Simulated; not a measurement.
A relaxed cell of amorphous germanium telluride (Ge20Te80) (5.57 g/cm³) is scaled in volume and its atoms relax again. The numbers are results of PBE, scalar-relativistic without spin-orbit coupling, PAW (unnamed code default set, large-core Te) (plane waves to 420 eV), not measurements. Sampling: the zone centre alone; Fermi-Dirac width 0.05 eV; no spin polarisation.

The cell was made by melting and quenching with the CHGNet potential and then relaxed with DFT. The hot cell started wider than the set density and was brought back towards it in steps. It is the lowest in DFT energy of 4 quenches. It is a model cell: composition and starting density were chosen by hand, and all elements were melted together. No dispersion term was used. Its density started from a set value of 5.57 and ended at 5.57 g/cm³. The simulated quench (nominally 21 K/ps over its main leg) is rapid and tends to freeze in more defects than a deposited or slowly cooled glass has. One small periodic cell is one sample of the glass; other quenches scatter about these values. The volume was held where the preparation left it and the shape relaxed, at a PBE pressure of 0.7 GPa. Stress components on the final sampling reach 0.7 GPa. On a 2×2×2 Γ-centred mesh force components of up to 0.20 eV/Å stay, since the relaxation ran on the zone centre alone.

Cut-offs for bonds: Ge-Ge 2.85 Å, Ge-Te 3.04 Å, Te-Te 3.31 Å.

Unscaled, the mean coordination (metal atoms count anions alone where O, N, F or Cl are present) is Ge 3.70, Te 3.00.

Question: The volume is raised by 3 %, which lowers the density to 5.40 g/cm³. Give energy change, pressure and coordination once the atoms have relaxed at this fixed volume.

Answer: 
```json
[
 {"volume change": "+3 %", "energy change (meV/atom)": "-3", "pressure (GPa)": "0.2", "coordination Ge": "3.65", "coordination Te": "2.89"}
]
```
